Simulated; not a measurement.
## VSe2, magnetic orders

Start from VSe₂ in the CdI2 type structure (space group P-3m1, No. 164; a = 3.408 Å, c = 6.121 Å; ferromagnetic; layered, stacked along the Cartesian z axis).

Each order is relaxed in cell and atoms; arrows give the starting signs on the magnetic atoms.

Calculations: Kohn–Sham DFT with the r2SCAN+rVV10 functional, run with PAW and 500 eV plane waves, scalar-relativistic without spin-orbit coupling.

Notes on the quantities. energy relative to the base: σ→0; to 0.01 eV only: unlike meshes or grids.

```tsv
change	volume per atom	energy relative to the base
base	20.52 Å³	0.00 eV/atom
↑↓ start, q = (0, 1/2, 0), 6 atoms	20.39 Å³	+0.01 eV/atom
↑↓ start, q = (0, 1/2, 1/2), 6 atoms	20.42 Å³	+0.01 eV/atom
non-magnetic	19.90 Å³	+0.05 eV/atom
```

The magnetic state is the one reached from the starting moments; the real material's order can differ, and small cells can't hold many antiferromagnetic ones. No phonon test of stability was made. Spin-polarised in the final run: ↑↓ start, q = (0, 1/2, 0), 6 atoms, base and ↑↓ start, q = (0, 1/2, 1/2), 6 atoms; the other runs are not.
